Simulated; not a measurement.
Subject: the surface energy of the Au(111) slab, the mean of its two faces. Reaction: 9 Au (fcc) → cell A.

A: a slab of Au (fcc, Fm-3m) cut along (111), 9 atoms, hexagonal cell of 2.94 Å (7.5 Å²), symmetry P-3m1, 19.2 Å thick under 16 Å of vacuum, in-plane vectors held at the crystal's; planes from bottom to top: Au × 9; all atoms within 0.5 Å of the crystal's sites, so no reconstruction; spin state with PBE: run without spin.

Method: PAW, neutral cells at 0 K with nuclei at rest, on structures from PBE. The program runs with its PAW set soft_1. Other levels take these structures. The lattices are those relaxed with PBE, so at other levels the solids can be strained, which adds to the spread. A dispersion term (D3(BJ), or D4 for r2SCAN) was computed beside these levels and is taken off wherever the name lacks it. Spin-orbit coupling is left out.

Measured surface energy, not of this face alone: 1.50 J/m² (liquid surface tension extrapolated to 0 K by a phenomenological method; average over faces; as tabulated in Patra and co-workers, 2017, arXiv:1702.08515). It is no value for one ideal face, so it sets the scale and ranks no level.

Question: What do the levels (PBE, LDA, PBEsol, RPBE, r2SCAN) give beside the measured value?

Answer: 
| Functional | computed (J/m²) | computed less measured |
|---|---|---|
| PBE | 0.74 | -0.76 |
| LDA | 1.24 | -0.26 |
| PBEsol | 1.07 | -0.43 |
| RPBE | 0.52 | -0.98 |
| r2SCAN | 0.93 | -0.57 |

The levels span 0.72 J/m², from RPBE (0.52) to LDA (1.24).
